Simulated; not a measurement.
CdSe under a change: biaxial strain +1.25 %, plane normal [111], relaxed out of plane

Start from CdSe in the zinc blende structure (space group F-43m, No. 216; a = 6.196 Å). Axes: x, y, z lie along the cube axes.

Modification: biaxial strain +1.25 %, plane normal [111], relaxed out of plane (Cartesian); in-plane vectors clamped, the third vector and the atoms free.

Computed with an electronic-structure code, PBE, PAW, cutoff 420 eV, no SOC. Settings: 9×9×9 k-points, 0.05 eV Fermi–Dirac smearing.

```csv
quantity,base,changed,shift
volume per atom,29.74 Å³,30.17 Å³,+0.43 Å³
space group,F-43m (No. 216),R3m (No. 160),–
energy relative to the base (free energy F),0 meV/atom,+2.3 meV/atom,+2.3 meV/atom
"pressure (mean of the normal stresses, compression positive)",-0.1 kbar,-6.5 kbar,-6.4 kbar
band gap (an upper bound: an edge found on the path is not a true extremum; the changed cell),0.49 eV,0.41 eV,-0.08 eV
out-of-plane strain,–,-1.03 %,–
ratio −ε⊥/ε∥,–,0.82,–
```

Whether these cells are dynamically stable was not tested.
